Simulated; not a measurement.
**Pressure series in SbSI**

Consider SbSI (space group Pnma, No. 62; a = 8.461 Å, b = 4.036 Å, c = 10.185 Å).

Cell and atoms are relaxed at each pressure.

Calculations: PBEsol, PAW, 420 eV (no SOC).

Notes on the quantities. enthalpy: H = E + PV relative to the base's energy; band gap:  (an upper bound: an edge found on the path is not a true extremum).

```csv
change,enthalpy,density,band gap,shortest interatomic distance
base,–,5.36 g/cm³,1.55 eV,2.498 Å
P = 0.3 GPa,+0.05 eV/atom,5.45 g/cm³,1.54 eV,2.499 Å
P = 0.7 GPa,___,___,1.53 eV,___
P = 1.5 GPa,+0.26 eV/atom,5.73 g/cm³,1.46 eV,2.502 Å
P = 3 GPa,+0.51 eV/atom,5.99 g/cm³,1.32 eV,2.504 Å
P = 5 GPa,+0.83 eV/atom,6.26 g/cm³,1.19 eV,2.504 Å
P = 7.5 GPa,+1.21 eV/atom,6.54 g/cm³,1.11 eV,2.504 Å
P = 10 GPa,+1.57 eV/atom,6.77 g/cm³,1.09 eV,2.502 Å
```

**Question.** Some entries are withheld; estimate them.

**Answer.** 
- P = 0.7 GPa, enthalpy: +0.12 eV/atom
- P = 0.7 GPa, density: 5.56 g/cm³
- P = 0.7 GPa, shortest interatomic distance: 2.500 Å

With I and Sb present, leaving out spin-orbit coupling can shift gaps and masses markedly. No symmetry-breaking start was tried, so stability is untested.
